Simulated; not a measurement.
# ZnSiP2: response to strain

The reference is ZnSiP2 in the chalcopyrite structure (space group I-42d, No. 122; a = 5.353 Å, c = 10.445 Å). Axes: x, y, z lie along a, b, c of the conventional cell.

Strains are applied to the cell and any free atomic positions relax; under biaxial strain the out-of-plane vector relaxes too.

Level of theory: PBEsol, no spin-orbit coupling.

```json
[
 {"biaxial strain, plane normal [001], relaxed out of plane (%)": "-3", "out-of-plane strain (%)": "2.83"},
 {"biaxial strain, plane normal [001], relaxed out of plane (%)": "-2.25", "out-of-plane strain (%)": "2.13"},
 {"biaxial strain, plane normal [001], relaxed out of plane (%)": "-1.5", "out-of-plane strain (%)": "1.43"},
 {"biaxial strain, plane normal [001], relaxed out of plane (%)": "-0.75", "out-of-plane strain (%)": "?"},
 {"biaxial strain, plane normal [001], relaxed out of plane (%)": "0", "out-of-plane strain (%)": "0.00"}
]
```

Task: Fit ε⊥ = −νε + γε² (strains in %) to the rows shown and predict the withheld row.

Result: Least squares on the printed values gives ν = 0.96 (the biaxial Poisson response) and γ = -0.006 (largest residual 0.00 %); this predicts 0.72 %, and the run gives 0.72 %, in agreement.

Stability against distortions was not tested.
